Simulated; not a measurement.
AlP (F-43m), r2SCAN with spin-orbit coupling, rigid bands: Condition of this run: hydrostatic pressure 10 GPa (the target of the relaxation). band gap 1.72 eV, N_c = 1.60e19 cm⁻³ and N_v = 5.66e19 cm⁻³ at 300 K, conductivity masses of 0.319 mₑ (electrons) and 0.664 mₑ (holes). Take k_BT = 0.02585 eV.

Question: What built-in voltage has an abrupt junction with N_A = 1e16 and N_D = 1e18 cm⁻³, all dopants ionised?

Answer: V_bi = E_g/e − (k_BT/e) ln(N_c N_v/(N_A N_D)) = 1.72 − 0.02585 × 11.41 = 1.42 V. It follows the computed gap one for one.

Question: Find the intrinsic carrier density and the intrinsic Fermi level.

Answer: n_i = √(N_c N_v) exp(−E_g/2k_BT) = 3.01e19 × exp(−33.27) = 1.1e5 cm⁻³. The level lies (k_BT/2) ln(N_v/N_c) = 16 meV from mid-gap (positive towards the conduction band). Each 0.1 eV added to the gap lowers n_i by a factor of 6.9.

Question: What thermal injection velocity √(2k_BT/πm) limits a ballistic channel?

Answer: 9.53e6 cm/s for electrons and 6.60e6 cm/s for holes, a ratio of √(m_h/m_e) = 1.44, for dilute carriers.

Rigid, parabolic bands with the computed gap; masses take one relaxation time for all states.
